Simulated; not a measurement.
For TaTe (model structure, Pm-3m, No. 221, 2 atoms in the cell), PBE-D3(BJ) (PAW) gives:

- lattice parameter a: 3.377 Å
- cohesive energy: 5.74 eV/atom

### Question
What does r²SCAN+rVV10 (plane waves, PAW) give for the same quantities?

### Answer

- lattice constant a: 3.394 Å (grows by 0.5 %)
- cohesive energy: 5.25 eV/atom (decreases by 0.49 eV/atom)

Changes are worked out from the printed values.

Unless a cell is named, each level is at its own relaxed cell (PBE-D3(BJ) 19.26, r²SCAN+rVV10 19.55 Å³/atom).

Levels without +SOC leave out spin–orbit coupling, which shifts energies and cells of such heavy elements.

The program's density-functional and Hartree–Fock values are scalar-relativistic unless marked +SOC, with PAW data made under PBE.

A model structure was made by putting elements into a prototype or built by hand; it is no filed structure, need not be a known phase, and can be a saddle point held by its symmetry.
